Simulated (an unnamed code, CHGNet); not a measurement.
For WBr6 (R-3, No. 148; structure not from a measured cell), the machine-learned potential CHGNet 0.3.0 (trained on PBE and PBE+U data) gives:

| Property | Result |
|---|---|
| equilibrium lattice constant a | 7.171 Å |
| c axis length | 20.170 Å |

Problem. What does r²SCAN (plane waves, PAW; the unnamed code) give for the same quantities?

Solution. 
- lattice constant a: 6.560 Å (falls by 8.5 %)
- lattice parameter c: 17.897 Å (shrinks by 11 %)

Changes are worked out from the printed values.

Unless a cell is named, each level is at its own relaxed cell (CHGNet 0.3.0 42.78, r²SCAN 31.77 Å³/atom).

Levels without +SOC leave out spin–orbit coupling, which shifts energies and cells of such heavy elements.

Caveats: the cell moved over 20 % in volume from its start (CHGNet 0.3.0); the relaxation could not lower the start's symmetry, so the cell can be a saddle point above a distorted one (CHGNet 0.3.0, r²SCAN). The unnamed code's density-functional and Hartree–Fock values are scalar-relativistic unless marked +SOC, with PAW data made under PBE.
